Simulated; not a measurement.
Data:

Host crystal: 3C silicon carbide, with a band gap (PBE, scalar-relativistic without spin-orbit coupling).

End structure of W on the 1x1 (110) surface of 3C silicon carbide (cut with top plane C + Si), one in a 2x2 cell, started at the site 'top Si':

```yaml
crystal:
  lattice:
    - [6.19426, 0.00000, 0.00000]
    - [0.00000, 8.76000, 0.00000]
    - [0.00000, 0.00000, 27.00000]
  atoms:
    - { symbol: C, position: [0.00000, 0.36841, 0.35704] }
    - { symbol: C, position: [0.00000, 0.86841, 0.35704] }
    - { symbol: C, position: [0.50000, 0.36841, 0.35704] }
    - { symbol: C, position: [0.50000, 0.86841, 0.35704] }
    - { symbol: Si, position: [0.25000, 0.27125, 0.36602] }
    - { symbol: Si, position: [0.25000, 0.77125, 0.36602] }
    - { symbol: Si, position: [0.75000, 0.27125, 0.36602] }
    - { symbol: Si, position: [0.75000, 0.77125, 0.36602] }
    - { symbol: C, position: [0.25000, 0.11854, 0.41341] }
    - { symbol: C, position: [0.25000, 0.61854, 0.41341] }
    - { symbol: C, position: [0.75000, 0.11854, 0.41341] }
    - { symbol: C, position: [0.75000, 0.61854, 0.41341] }
    - { symbol: Si, position: [0.00000, 0.99658, 0.41191] }
    - { symbol: Si, position: [0.00000, 0.49658, 0.41191] }
    - { symbol: Si, position: [0.50000, 0.99658, 0.41191] }
    - { symbol: Si, position: [0.50000, 0.49658, 0.41191] }
    - { symbol: C, position: [0.00000, 0.37268, 0.47117] }
    - { symbol: C, position: [0.00000, 0.87268, 0.47117] }
    - { symbol: C, position: [0.50000, 0.37268, 0.47117] }
    - { symbol: C, position: [0.50000, 0.87268, 0.47117] }
    - { symbol: Si, position: [0.25000, 0.24764, 0.47189] }
    - { symbol: Si, position: [0.25000, 0.74764, 0.47189] }
    - { symbol: Si, position: [0.75000, 0.24764, 0.47189] }
    - { symbol: Si, position: [0.75000, 0.74764, 0.47189] }
    - { symbol: C, position: [0.24962, 0.12048, 0.52847] }
    - { symbol: C, position: [0.24984, 0.62168, 0.52881] }
    - { symbol: C, position: [0.75038, 0.12048, 0.52847] }
    - { symbol: C, position: [0.75016, 0.62168, 0.52881] }
    - { symbol: Si, position: [0.00000, 0.99572, 0.52792] }
    - { symbol: Si, position: [0.00000, 0.49821, 0.52799] }
    - { symbol: Si, position: [0.50000, 0.99530, 0.52881] }
    - { symbol: Si, position: [0.50000, 0.49684, 0.52909] }
    - { symbol: C, position: [0.00000, 0.37212, 0.58770] }
    - { symbol: C, position: [0.00000, 0.87258, 0.58559] }
    - { symbol: C, position: [0.50000, 0.36592, 0.58718] }
    - { symbol: C, position: [0.50000, 0.86816, 0.58547] }
    - { symbol: Si, position: [0.24593, 0.24624, 0.58504] }
    - { symbol: Si, position: [0.25007, 0.74636, 0.58712] }
    - { symbol: Si, position: [0.75407, 0.24624, 0.58504] }
    - { symbol: Si, position: [0.74993, 0.74636, 0.58712] }
    - { symbol: C, position: [0.25078, 0.11721, 0.64314] }
    - { symbol: C, position: [0.25062, 0.62604, 0.64322] }
    - { symbol: C, position: [0.74922, 0.11721, 0.64314] }
    - { symbol: C, position: [0.74938, 0.62604, 0.64322] }
    - { symbol: Si, position: [0.00000, 0.01033, 0.63840] }
    - { symbol: Si, position: [0.00000, 0.53043, 0.63529] }
    - { symbol: Si, position: [0.50000, 0.95731, 0.64945] }
    - { symbol: Si, position: [0.50000, 0.51517, 0.64630] }
    - { symbol: W, position: [0.50000, 0.23685, 0.66849] }
```

Model: 49-atom slab, 7.7 Å thick at the start under the adsorbate (thin: gaps and levels are the slab's own), 3x3x1 mesh, Fermi-Dirac 0.01 eV, dipole correction, 24 atoms held, the rest relaxed; held to the start's symmetry, so lower structures may exist; spin-polarised, ending with about 1.6 μB a cell, a value that depends on the mesh; orders that need a larger cell were not tried, no spin-orbit, no U, no dispersion correction. The slab shows no gap over 0.04 eV on its mesh. At the end it is bonded to 3 C + 4 Si. In PBE it is, or lies within 0.03 eV of, the lowest of the starts that converged.

A negative adsorption energy means that the adsorbate is more stable on the surface than in its reference.

What is the computed change of the step from the bottom to the top vacuum level, against the clean slab (PBE)?

-0.39 eV

Give the adsorption energy against an atom of bcc W at the level PBE.

3.23 eV

Predict the work function of the top face from PBE.

4.77 eV
